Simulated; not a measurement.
**GaAs (zinc blende type) under epitaxial strain on (001)**

In-plane vectors held, the normal and the atoms relaxed at PBE; strains carry about 0.1 % of mesh error. Materials are held in the type named, stable or not.

Values marked by level come from PBE (plane waves to 420 eV, PAW); r2SCAN (plane waves to 500 eV, PAW); PBE with spin-orbit coupling (plane waves to 420 eV, PAW); HSE06 (plane waves to 420 eV, PAW); HSE06 with spin-orbit coupling (plane waves to 420 eV, PAW). Geometries and values that name no level are of the first. Values not marked SOC have no spin–orbit coupling; PBE gaps are too small against experiment. HSE06 ran on meshes of its own (5×5×4, 4×4×3); its edges and gaps are taken over the mesh and over extra points off it, mostly where PBE has its edges. They are thus upper bounds: on InAs and InAs +2 %, where PBE has no gap, the points may miss a band crossing, and the small rise of the HSE06 gap between the two isn't to be read as a trend.

```json
[
 {"in-plane lattice of": "AlP", "strain a1 (%)": "-4.13", "strain a2 (%)": "-4.13", "strain along the normal (%)": "+3.32", "PBE gap (eV)": "0.33", "HSE06 gap (eV)": "1.22", "HSE06+SOC gap (eV)": "1.13"},
 {"in-plane lattice of": "GaAs -3 %", "strain a1 (%)": "-2.97", "strain a2 (%)": "-2.97", "strain along the normal (%)": "+2.38", "PBE gap (eV)": "0.30", "HSE06 gap (eV)": "1.18", "HSE06+SOC gap (eV)": "1.08"},
 {"in-plane lattice of": "GaAs -2 %", "strain a1 (%)": "-1.97", "strain a2 (%)": "-1.97", "strain along the normal (%)": "+1.56", "PBE gap (eV)": "0.26", "HSE06 gap (eV)": "1.13", "HSE06+SOC gap (eV)": "1.03"},
 {"in-plane lattice of": "Ge -2 %", "strain a1 (%)": "-1.64", "strain a2 (%)": "-1.64", "strain along the normal (%)": "+1.30", "PBE gap (eV)": "0.24", "HSE06 gap (eV)": "1.11", "HSE06+SOC gap (eV)": "1.01"},
 {"in-plane lattice of": "GaAs -1 %", "strain a1 (%)": "-0.97", "strain a2 (%)": "-0.97", "strain along the normal (%)": "+0.74", "PBE gap (eV)": "0.21", "HSE06 gap (eV)": "1.07", "HSE06+SOC gap (eV)": "0.98"},
 {"in-plane lattice of": "AlAs", "strain a1 (%)": "-0.28", "strain a2 (%)": "-0.28", "strain along the normal (%)": "+0.19", "PBE gap (eV)": "0.18", "HSE06 gap (eV)": "1.03", "HSE06+SOC gap (eV)": "0.93"},
 {"in-plane lattice of": "ZnSe", "strain a1 (%)": "-0.22", "strain a2 (%)": "-0.22", "strain along the normal (%)": "+0.12", "PBE gap (eV)": "0.18", "HSE06 gap (eV)": "1.03", "HSE06+SOC gap (eV)": "–"},
 {"in-plane lattice of": "GaAs +1 %", "strain a1 (%)": "+1.03", "strain a2 (%)": "+1.03", "strain along the normal (%)": "-0.90", "PBE gap (eV)": "0.01", "HSE06 gap (eV)": "0.83", "HSE06+SOC gap (eV)": "0.75"},
 {"in-plane lattice of": "InP -2 %", "strain a1 (%)": "+1.67", "strain a2 (%)": "+1.67", "strain along the normal (%)": "-1.41", "PBE gap (eV)": "0.00", "HSE06 gap (eV)": "0.72", "HSE06+SOC gap (eV)": "0.66"},
 {"in-plane lattice of": "AlAs +2 %", "strain a1 (%)": "+1.71", "strain a2 (%)": "+1.71", "strain along the normal (%)": "-1.45", "PBE gap (eV)": "0.00", "HSE06 gap (eV)": "0.71", "HSE06+SOC gap (eV)": "0.65"},
 {"in-plane lattice of": "AlAs +3 %", "strain a1 (%)": "+2.71", "strain a2 (%)": "+2.71", "strain along the normal (%)": "-2.29", "PBE gap (eV)": "0.00", "HSE06 gap (eV)": "0.55", "HSE06+SOC gap (eV)": "0.50"},
 {"in-plane lattice of": "InP", "strain a1 (%)": "+3.74", "strain a2 (%)": "+3.74", "strain along the normal (%)": "-3.25", "PBE gap (eV)": "0.00", "HSE06 gap (eV)": "0.39", "HSE06+SOC gap (eV)": "0.35"},
 {"in-plane lattice of": "InAs", "strain a1 (%)": "+7.75", "strain a2 (%)": "+7.75", "strain along the normal (%)": "-6.93", "PBE gap (eV)": "0.00", "HSE06 gap (eV)": "0.08", "HSE06+SOC gap (eV)": "0.07"},
 {"in-plane lattice of": "InAs +2 %", "strain a1 (%)": "+9.91", "strain a2 (%)": "+9.91", "strain along the normal (%)": "-9.06", "PBE gap (eV)": "0.00", "HSE06 gap (eV)": "0.11", "HSE06+SOC gap (eV)": "0.10"}
]
```
